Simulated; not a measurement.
A periodic model of liquid or glassy (it is in mid-quench) B$_{75}$C$_{15}$H$_{30}$: The frame is taken from the quench, at a set temperature of 2320 K (mean kinetic temperature of the ramp that ends there 2448 K), run with the CHGNet potential and a short-range wall. The volume is set by the preparation, not predicted. It is a model cell: composition and starting density were chosen by hand, and all elements were melted together. Levels lie close to the Fermi energy in this frame, and no moments were tried. The stretch lasted under a few ps.

```
CELL_PARAMETERS angstrom
      9.55957     0.00000     0.00000
      0.00000     9.55957     0.00000
      0.00000     0.00000     9.55957
ATOMIC_POSITIONS crystal
  B  0.22709 0.04784 0.50930
  B  0.12883 0.59042 0.54975
  B  0.47825 0.57151 0.32857
  B  0.94261 0.07656 0.39465
  B  0.74802 0.70442 0.35760
  B  0.60448 0.61153 0.41757
  B  0.27940 0.30635 0.04551
  B  0.48421 0.70459 0.05142
  B  0.88491 0.96291 0.54544
  B  0.69885 0.48121 0.30016
  B  0.79857 0.97826 0.82016
  B  0.47050 0.24829 0.08402
  B  0.11745 0.04119 0.12350
  B  0.60491 0.21956 0.86327
  B  0.95598 0.11027 0.55189
  B  0.13279 0.70726 0.93727
  B  0.29232 0.57719 0.61725
  B  0.93481 0.21084 0.02371
  B  0.74953 0.13861 0.75970
  B  0.92295 0.16233 0.17684
  B  0.69605 0.08366 0.10538
  B  0.42561 0.20818 0.78560
  B  0.66336 0.68925 0.81286
  B  0.12122 0.55326 0.32659
  B  0.01782 0.47182 0.42766
  B  0.72774 0.32709 0.77731
  B  0.65597 0.07295 0.60587
  B  0.94985 0.35902 0.76451
  B  0.15493 0.89967 0.42248
  B  0.76977 0.55477 0.62542
  B  0.28349 0.07509 0.03312
  B  0.90494 0.12697 0.85070
  B  0.05961 0.29093 0.47843
  B  0.91596 0.54931 0.53956
  B  0.11110 0.94810 0.97387
  B  0.82558 0.64871 0.75303
  B  0.46565 0.04648 0.66022
  B  0.26909 0.06548 0.20430
  B  0.06773 0.42816 0.59099
  B  0.96574 0.94276 0.85476
  B  0.30055 0.53158 0.31245
  B  0.70090 0.89180 0.53774
  B  0.42808 0.36861 0.34940
  B  0.50784 0.51924 0.09598
  B  0.10741 0.16117 0.45845
  B  0.80819 0.70025 0.94197
  B  0.16738 0.75414 0.56295
  B  0.34011 0.23918 0.20417
  B  0.19012 0.26830 0.87831
  B  0.24984 0.30673 0.51853
  B  0.00553 0.78218 0.63583
  B  0.55216 0.76967 0.50795
  B  0.11980 0.79241 0.11462
  B  0.41181 0.20136 0.61307
  B  0.80103 0.36798 0.23040
  B  0.50034 0.81554 0.69940
  B  0.64549 0.63571 0.07012
  B  0.67358 0.93836 0.00628
  B  0.03789 0.79864 0.83088
  B  0.43651 0.51039 0.73084
  B  0.22020 0.42617 0.20885
  B  0.76503 0.18989 0.25767
  B  0.99971 0.00906 0.24747
  B  0.25767 0.46225 0.78720
  B  0.99297 0.91685 0.41944
  B  0.67281 0.45043 0.13635
  B  0.16030 0.45724 0.04044
  B  0.39124 0.57106 0.98330
  B  0.78933 0.27234 0.08035
  B  0.65966 0.86624 0.37050
  B  0.65726 0.04562 0.27670
  B  0.33837 0.33987 0.71176
  B  0.39747 0.63233 0.18658
  B  0.44194 0.64682 0.60672
  B  0.28870 0.75917 0.18568
  C  0.51503 0.63792 0.77472
  C  0.79837 0.45890 0.75439
  C  0.29907 0.16336 0.89735
  C  0.48907 0.33451 0.51059
  C  0.67441 0.83559 0.86610
  C  0.32078 0.05592 0.63591
  C  0.22057 0.55447 0.91848
  C  0.94344 0.64528 0.87793
  C  0.87182 0.69004 0.61354
  C  0.02286 0.27445 0.89454
  C  0.94098 0.28286 0.61085
  C  0.79105 0.69552 0.08003
  C  0.60841 0.20016 0.03188
  C  0.56501 0.92417 0.61613
  C  0.26507 0.98064 0.36342
  H  0.97713 0.80756 0.38693
  H  0.03509 0.47561 0.04491
  H  0.65016 0.36870 0.86521
  H  0.71057 0.81486 0.26964
  H  0.85061 0.65306 0.40882
  H  0.35118 0.90495 0.38813
  H  0.21286 0.73492 0.46976
  H  0.25957 0.05188 0.73189
  H  0.44997 0.83013 0.41995
  H  0.38739 0.99552 0.16143
  H  0.21564 0.78240 0.84471
  H  0.51802 0.82963 0.07323
  H  0.04050 0.05154 0.70972
  H  0.02985 0.76442 0.18750
  H  0.43295 0.85515 0.77000
  H  0.90851 0.39293 0.24448
  H  0.55522 0.11074 0.33034
  H  0.72150 0.44629 0.42824
  H  0.28252 0.23531 0.32948
  H  0.82902 0.31270 0.55590
  H  0.65828 0.56253 0.55138
  H  0.99493 0.53724 0.87838
  H  0.78819 0.80970 0.59014
  H  0.52482 0.40653 0.59808
  H  0.64228 0.12534 0.49144
  H  0.12106 0.47531 0.68912
  H  0.54054 0.26593 0.45215
  H  0.89246 0.95600 0.19838
  H  0.82259 0.81747 0.09046
  H  0.82769 0.64290 0.19312
```

Computed with PBE, scalar-relativistic without spin-orbit coupling (plane waves to 420 eV, PAW). Sampling: one k-point at (1/4, 1/4, 1/4); Fermi-Dirac width 0.1 eV; no spin polarisation, though the count of electrons is odd. One k-point is coarse where levels lie close to the Fermi energy, as here: forces can move by some tenths of an eV/Å on a denser mesh.

What static pressure (without the ions' kinetic part) does the frame have on this sampling and cutoff?

7.98 GPa

Which atoms bear the largest forces, and how large is the r.m.s. force component?

B33 (13.08 eV/Å along [-0.20, 0.97, 0.16]), C87 (11.87 eV/Å along [-0.11, 0.09, 0.99]), B45 (9.55 eV/Å along [0.38, -0.91, -0.14]), B46 (8.03 eV/Å along [0.13, -0.06, -0.99]), H97 (7.78 eV/Å along [0.40, -0.05, -0.92]), B47 (7.52 eV/Å along [-0.45, 0.28, 0.85]), H105 (7.42 eV/Å along [-0.71, 0.26, 0.65]), B15 (7.34 eV/Å along [0.24, 0.60, 0.76]). The r.m.s. component is 2.07 eV/Å.
